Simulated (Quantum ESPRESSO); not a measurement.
The steps of a band-structure calculation for ZrGeMo (Pnma, 12 atoms in the cell) with Quantum ESPRESSO.

Method of the run: PBEsol, PSlibrary PAW (PBE) pseudopotentials (plane waves; Quantum ESPRESSO).

Step 1 (scf):

```fortran
&CONTROL
  calculation = 'scf'
  prefix = 'scf'
  outdir = './work'
  pseudo_dir = './'
  tprnfor = .true.
  tstress = .true.
/
&SYSTEM
  ibrav = 8
  A = 7.0721000000
  B = 3.5959100000
  C = 8.3592400000
  nat = 12
  ntyp = 3
  ecutwfc = 55
  ecutrho = 330
  occupations = 'smearing'
  smearing = 'marzari-vanderbilt'
  degauss = 0.0099958
  input_dft = 'pbesol'
/
&ELECTRONS
  conv_thr = 1.0d-9
  mixing_beta = 0.7
/
ATOMIC_SPECIES
Zr    91.2240  Zr.pbe-spn-kjpaw_psl.1.0.0.UPF
Ge    72.6300  Ge.pbe-n-kjpaw_psl.1.0.0.UPF
Mo    95.9500  Mo.pbe-spn-kjpaw_psl.1.0.0.UPF
ATOMIC_POSITIONS {angstrom}
Zr    3.8653269760    0.8989775000    1.4021789176
Zr    3.2067730240    2.6969325000    6.9570610824
Zr    6.7428230240    2.6969325000    5.5817989176
Zr    0.3292769760    0.8989775000    2.7774410824
Ge    5.3214016450    0.8989775000    7.1927916504
Ge    1.7506983550    2.6969325000    1.1664483496
Ge    5.2867483550    2.6969325000    3.0131716504
Ge    1.7853516450    0.8989775000    5.3460683496
Mo    4.4417738470    0.8989775000    4.6814251772
Mo    2.6303261530    2.6969325000    3.6778148228
Mo    6.1663761530    2.6969325000    0.5018051772
Mo    0.9057238470    0.8989775000    7.8574348228
K_POINTS {automatic}
3 5 3  1 1 1
```

Step 2 (bands):

```fortran
&CONTROL
  calculation = 'bands'
  prefix = 'scf'
  outdir = './work'
  pseudo_dir = './'
  verbosity = 'high'
/
&SYSTEM
  ibrav = 8
  A = 7.0721000000
  B = 3.5959100000
  C = 8.3592400000
  nat = 12
  ntyp = 3
  ecutwfc = 55
  ecutrho = 330
  occupations = 'smearing'
  smearing = 'marzari-vanderbilt'
  degauss = 0.0099958
  nbnd = 72
  input_dft = 'pbesol'
/
&ELECTRONS
  conv_thr = 1.0d-9
  startingwfc = 'random'
  diago_thr_init = 1.0d-6
  diagonalization = 'cg'
/
ATOMIC_SPECIES
Zr    91.2240  Zr.pbe-spn-kjpaw_psl.1.0.0.UPF
Ge    72.6300  Ge.pbe-n-kjpaw_psl.1.0.0.UPF
Mo    95.9500  Mo.pbe-spn-kjpaw_psl.1.0.0.UPF
ATOMIC_POSITIONS {angstrom}
Zr    3.8653269760    0.8989775000    1.4021789176
Zr    3.2067730240    2.6969325000    6.9570610824
Zr    6.7428230240    2.6969325000    5.5817989176
Zr    0.3292769760    0.8989775000    2.7774410824
Ge    5.3214016450    0.8989775000    7.1927916504
Ge    1.7506983550    2.6969325000    1.1664483496
Ge    5.2867483550    2.6969325000    3.0131716504
Ge    1.7853516450    0.8989775000    5.3460683496
Mo    4.4417738470    0.8989775000    4.6814251772
Mo    2.6303261530    2.6969325000    3.6778148228
Mo    6.1663761530    2.6969325000    0.5018051772
Mo    0.9057238470    0.8989775000    7.8574348228
K_POINTS {crystal_b}
16
  0.00000000   0.00000000   0.00000000   9  ! G
  0.00000000  -0.50000000   0.00000000   4  ! X
 -0.50000000  -0.50000000   0.00000000   9  ! S
 -0.50000000   0.00000000   0.00000000   4  ! Y
  0.00000000   0.00000000   0.00000000   4  ! G
  0.00000000   0.00000000  -0.50000000   9  ! Z
  0.00000000  -0.50000000  -0.50000000   4  ! U
 -0.50000000  -0.50000000  -0.50000000   9  ! R
 -0.50000000   0.00000000  -0.50000000   4  ! T
  0.00000000   0.00000000  -0.50000000   1  ! Z
 -0.50000000   0.00000000   0.00000000   4  ! Y
 -0.50000000   0.00000000  -0.50000000   1  ! T
  0.00000000  -0.50000000  -0.50000000   4  ! U
  0.00000000  -0.50000000   0.00000000   1  ! X
 -0.50000000  -0.50000000   0.00000000   4  ! S
 -0.50000000  -0.50000000  -0.50000000   1  ! R
```

Step 3 (bands.x):

```fortran
&BANDS
  prefix = 'scf'
  outdir = './work'
  filband = 'bands.dat'
  lsym = .false.
/
```

Output of bands (abridged):

```
     file Zr.pbe-spn-kjpaw_psl.1.0.0.UPF: wavefunction(s)  4S 4P renormalized
     file Mo.pbe-spn-kjpaw_psl.1.0.0.UPF: wavefunction(s)  4S 4D renormalized

     Atomic positions and unit cell read from directory:
     ./work/scf.save/
     G-vector sticks info
     --------------------
     sticks:   dense  smooth     PW     G-vecs:    dense   smooth      PW
     Sum        2387    1587    457               145237    79005   12293

   [... lines left out ...]
     unit-cell volume          =    1434.5662 (a.u.)^3
   [... lines left out ...]
   -19.6494 -19.6494 -19.5341 -19.5316 -11.8375 -11.8023 -11.7832 -11.6930
   -11.6722 -11.6195 -11.6106 -11.5997 -11.5767 -11.5692 -11.5487 -11.5376
     4.5756   5.7144   6.0632   6.0721   9.9683  10.1715  10.3708  10.7443
    11.3879  11.3879  11.5286  12.2267  12.4203  12.4374  12.7311  12.8115
    12.8772  13.1086  13.5392  13.6258  13.6975  13.8209  13.9862  14.2243
    14.4756  14.5650  14.9963  15.5476  15.6262  15.6925  15.7587  15.7596
    15.7822  15.8860  16.1626  16.8674  17.0209  17.1383  17.1923  17.2537

          k = 0.0000-0.1093 0.0000 (  9904 PWs)   bands (ev):

   -45.7272 -45.7270 -45.6216 -45.6215 -33.5979 -33.5921 -33.5748 -33.5686
   -20.0092 -20.0074 -19.9839 -19.9825 -19.8910 -19.8857 -19.7726 -19.7718
   -19.6488 -19.6485 -19.5329 -19.5307 -11.8359 -11.8006 -11.7821 -11.6923
   -11.6717 -11.6208 -11.6193 -11.6098 -11.5728 -11.5652 -11.5549 -11.5432
     4.6127   5.7386   6.0697   6.0808   9.9996  10.2098  10.3998  10.7815
    11.4080  11.4226  11.5331  12.2177  12.3214  12.4066  12.7414  12.8096
    12.8308  13.0984  13.4900  13.6078  13.6662  13.8085  13.9660  14.1929
    14.3514  14.5734  15.0635  15.4193  15.5023  15.5537  15.7761  15.9146
    15.9650  16.0133  16.1612  16.7848  16.7964  17.2089  17.2333  17.2414

   [... 70 blocks of this kind left out ...]
```

Output of bands.x (abridged):

```
     Reading xml data from directory:

     ./work/scf.save/
     file Zr.pbe-spn-kjpaw_psl.1.0.0.UPF: wavefunction(s)  4S 4P renormalized
     file Mo.pbe-spn-kjpaw_psl.1.0.0.UPF: wavefunction(s)  4S 4D renormalized

     G-vector sticks info
     --------------------
     sticks:   dense  smooth     PW     G-vecs:    dense   smooth      PW
     Sum        2387    1587    457               145237    79005   12293

     Reading collected, re-writing distributed wavefunctions
     high-symmetry point:  0.0000 0.0000 0.0000   x coordinate   0.0000
     high-symmetry point:  0.0000-0.9834 0.0000   x coordinate   0.9834
     high-symmetry point: -0.5000-0.9834 0.0000   x coordinate   1.4834
     high-symmetry point: -0.5000 0.0000 0.0000   x coordinate   2.4667
     high-symmetry point:  0.0000 0.0000 0.0000   x coordinate   2.9667
     high-symmetry point:  0.0000 0.0000-0.4230   x coordinate   3.3897
   [... 5 lines left out ...]
     high-symmetry point: -0.5000 0.0000-0.4230   x coordinate   6.7794
     high-symmetry point:  0.0000-0.9834-0.4230   x coordinate   6.7794
     high-symmetry point:  0.0000-0.9834 0.0000   x coordinate   7.2024
     high-symmetry point: -0.5000-0.9834 0.0000   x coordinate   7.7024
     high-symmetry point: -0.5000-0.9834-0.4230   x coordinate   8.1255

     Plottable bands (eV) written to file bands.dat.gnu
     Bands written to file bands.dat

   JOB DONE.
```

The starting cell comes from a database of computed structures (which also holds hypothetical and non-ambient phases and stackings), without a prior relaxation at this level. Spin polarisation is off.
